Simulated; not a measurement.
## CdSnN2 (model structure, started from the GaCuO2 type, R-3m, No. 166, 4 atoms in the cell): band gap by level of theory

No measured value is used here.

| level (code) | value (eV) |
|---|---|
| LDA | 0.15 |
| PBE+SOC | 0.16 (indirect) |
| PBEsol+SOC | 0.14 (indirect) |
| r²SCAN+SOC | 0.43 (indirect) |
| HSE06 | 1.04 |

Computed values are for a static lattice. Spin–orbit coupling is included only where a level's name says +SOC; with heavier elements it mostly lowers gaps and can invert bands.  LDA, PBE+SOC, PBEsol+SOC, r²SCAN+SOC: the gap is read on the k mesh or supercell of the run alone and can be too large. HSE06: the gap is read on a coarser k mesh (10×10×10, against 20×20×20 for the other levels) and can be too large. Values are at the PBEsol cell. Cutoffs and k meshes differ between the levels. The program's density-functional and Hartree–Fock values are scalar-relativistic unless marked +SOC, with PAW data made under PBE.

A model structure was made by putting elements into a prototype or built by hand; it is no filed structure, need not be a known phase, and can be a saddle point held by its symmetry.

The program is a first-principles code.
